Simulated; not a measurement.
Consider this model of liquid or glassy (it is in mid-quench) Al28O45Y2. The frame is taken from the quench, at a set temperature of 2175 K (mean kinetic temperature of the ramp that ends there 2258 K), run with the CHGNet potential and a short-range wall. O atoms were pushed apart under 1.9 Å during the dynamics, to hinder bonds among them. The volume is set by the preparation, not predicted. It is a model cell: composition and starting density were chosen by hand, and all elements were melted together. The stretch lasted under a few ps.

```
Al28Y2O45
1.0
    9.42885     0.00000     0.00000
    0.00000     9.42885     0.00000
    0.00000     0.00000     9.42885
Al O Y
28 45 2
Direct
  0.19598   0.85826   0.29479
  0.75647   0.43722   0.92558
  0.38128   0.12022   0.90661
  0.76086   0.40186   0.63661
  0.30706   0.67572   0.55160
  0.53665   0.67085   0.01218
  0.87492   0.63961   0.16488
  0.23888   0.37114   0.55690
  0.52663   0.92228   0.29839
  0.16929   0.63620   0.02841
  0.89734   0.99904   0.26538
  0.31162   0.36162   0.16545
  0.72085   0.13088   0.46229
  0.36978   0.85020   0.85017
  0.53730   0.26871   0.06434
  0.03798   0.33972   0.89690
  0.76558   0.10180   0.94851
  0.00360   0.37466   0.34250
  0.75593   0.36171   0.22177
  0.53005   0.42468   0.41914
  0.73690   0.67396   0.45932
  0.24283   0.15571   0.35197
  0.17309   0.94836   0.57390
  0.45051   0.14586   0.59348
  0.88952   0.02285   0.66635
  0.43877   0.63721   0.28740
  0.63629   0.85775   0.74291
  0.04028   0.51382   0.65080
  0.84246   0.54837   0.54666
  0.91571   0.47761   0.78268
  0.97890   0.18649   0.98484
  0.04436   0.41150   0.50550
  0.73557   0.29525   0.03035
  0.72106   0.77059   0.61809
  0.39099   0.24924   0.78931
  0.37867   0.47768   0.55792
  0.79313   0.22073   0.70917
  0.93646   0.46012   0.19582
  0.79676   0.95380   0.82038
  0.34169   0.99606   0.32350
  0.87570   0.76816   0.29680
  0.04959   0.97952   0.71988
  0.07349   0.98416   0.21553
  0.39204   0.46572   0.28785
  0.26072   0.97009   0.96219
  0.72035   0.56815   0.06485
  0.61859   0.57083   0.37963
  0.19663   0.42845   0.01902
  0.43827   0.74326   0.42625
  0.85020   0.22084   0.30900
  0.37727   0.25908   0.43632
  0.82192   0.98006   0.08130
  0.62006   0.46900   0.77655
  0.56075   0.28091   0.25393
  0.15211   0.13265   0.48275
  0.99747   0.71663   0.00425
  0.53877   0.77693   0.17317
  0.87139   0.00364   0.49056
  0.34965   0.20048   0.08977
  0.18109   0.79221   0.45558
  0.60549   0.02792   0.59139
  0.67437   0.02011   0.29953
  0.31674   0.68471   0.94273
  0.33344   0.99740   0.70098
  0.63737   0.32262   0.53586
  0.39973   0.71339   0.69774
  0.54433   0.83044   0.91397
  0.47941   0.45903   0.02189
  0.21706   0.68762   0.21450
  0.13870   0.65055   0.64841
  0.14194   0.29311   0.27972
  0.57412   0.11239   0.96618
  0.14109   0.35964   0.73348
  0.38454   0.49467   0.79741
  0.00640   0.95322   0.96640
```

These are PBE, scalar-relativistic without spin-orbit coupling (plane waves to 420 eV, PAW) values and carry that method's errors. Sampling: the zone centre alone; Fermi-Dirac width 0.1 eV; no spin polarisation.

Question: What static pressure (without the ions' kinetic part) does the frame have on this sampling and cutoff?

Answer: 4.25 GPa

Question: List the forces that the calculation returns.

Answer: 
```
atom     Fx     Fy     Fz
----  -----  -----  -----
Al1    0.21   0.83  -3.76
Al2   -1.60   3.65  -4.23
Al3   -1.87  -2.62   2.69
Al4    0.69   0.71   3.60
Al5   -0.94   0.94  -0.73
Al6    0.49  -1.00   1.63
Al7    1.11   2.00  -2.27
Al8   -3.34  -5.02  -0.71
Al9   -2.48  -1.17   0.07
Al10  -1.28  -0.90   2.84
Al11  -3.27  -0.95   0.90
Al12  -3.59   0.97  -1.95
Al13   0.44  -1.12  -0.41
Al14  -3.52  -1.09  -1.36
Al15   0.17   0.19   0.73
Al16   2.47  -0.36  -0.56
Al17  -0.95   0.81   0.14
Al18  -2.06  -2.01  -1.30
Al19  -1.00  -2.00  -1.46
Al20  -3.30  -5.31   0.24
Al21   3.72   3.09   2.36
Al22   3.65  -0.47  -7.01
Al23  -0.59   2.43   2.11
Al24  -0.37  -0.88   2.63
Al25  -2.47   1.86   0.75
Al26  -0.01   2.39  -2.83
Al27   0.70   1.59  -0.17
Al28  -4.59  -0.32   1.26
O29   -0.07  -1.48  -0.71
O30   -2.14  -1.95   5.14
O31   -0.51   1.08  -1.92
O32    3.40  -0.69   0.00
O33    0.19  -0.73   1.56
O34   -0.12  -0.84  -1.66
O35    1.07   1.70  -3.89
O36    1.10   3.00   0.02
O37    1.98  -0.98   0.21
O38   -2.52   1.37   0.27
O39   -0.99   0.60  -0.51
O40    1.27  -1.27  -0.82
O41   -1.78  -1.01   1.06
O42    2.59  -1.22   0.03
O43    1.05  -0.75   0.81
O44   -0.87   1.27   0.65
O45    1.81  -0.17  -1.31
O46    0.66   1.05  -0.16
O47    0.33  -0.23  -2.90
O48   -2.18   2.01  -1.07
O49   -0.07   2.15   1.06
O50    0.48   1.60   1.56
O51    0.67  -1.12   3.41
O52   -0.17   0.71   1.68
O53    2.49  -0.07   1.08
O54    3.81   2.13  -0.29
O55   -4.21  -3.86   8.62
O56    0.21  -1.86   1.61
O57   -1.34  -2.04   0.52
O58   -0.24   1.15  -2.67
O59    1.41   0.37  -0.63
O60   -0.81   2.31   3.49
O61   -1.82   1.51  -0.22
O62    0.45   0.58   1.70
O63    2.39   0.18  -0.44
O64    0.95  -0.21  -1.48
O65   -1.89  -2.17  -3.38
O66    1.91   1.94   2.69
O67    1.64  -0.03  -2.43
O68    0.02   0.39   0.21
O69    1.04  -0.12  -1.27
O70    3.18   1.25   0.79
O71    4.69  -0.12  -2.86
O72   -1.18  -0.36  -1.03
O73    1.75   0.83  -0.33
Y74    0.12  -0.94   1.59
Y75    3.83  -1.18  -0.96
```
(forces in eV/Å)
